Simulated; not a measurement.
## One structure in several materials: (110) film, 16 layers, bare

These are PBE (plane waves to 420 eV, PAW) values and carry that method's errors.

Model cells with vacuum, each cut from its own PBE crystal and relaxed in the symmetry of the start; in-plane lattice held, smallest surface cell. Spin was allowed only where a name says so.

No spin-orbit coupling.

```csv
material,gap (eV)
"AlN (zinc blende, the less common polytype)",[?]
BN (zinc blende),2.54
"SiC (zinc blende, 3C)",[?]
BP (zinc blende),0.37
```

Complete the blanks.


- AlN (zinc blende, the less common polytype), gap (eV): 2.77
- SiC (zinc blende, 3C), gap (eV): 0.35
